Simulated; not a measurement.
## BN (P6₃/mmc, No. 194, 4 atoms in the cell; start mp-629015): volume per atom by level of theory

No measured value is used here. The crystal is layered, with boron above boron and nitrogen above ring centres, unlike ordinary hexagonal BN, where boron sits above nitrogen. No dispersion correction was added at any level.

Task: Put these levels in order of the volume per atom that they give for BN (P6₃/mmc, No. 194, 4 atoms in the cell; start mp-629015), smallest first: HSE06, PBE, PBEsol, r²SCAN.

Result: r²SCAN (9.41 Å³/atom), PBEsol (9.68 Å³/atom), HSE06 (11.23 Å³/atom), PBE (11.89 Å³/atom)

The volumes differ mainly through the spacing between the layers, which depends on dispersion forces that PBE, PBEsol and HSE06 don't properly describe; the in-plane lattice constant hardly changes. PBE, r²SCAN, HSE06, PBEsol: the relaxation could not lower the start's symmetry, so the cell can be a saddle point above a distorted one. K meshes differ between the levels. The program's density-functional and Hartree–Fock values are scalar-relativistic unless marked +SOC, with PAW data made under PBE.

A start named mp-… is a Materials Project structure, which need not be a measured phase.
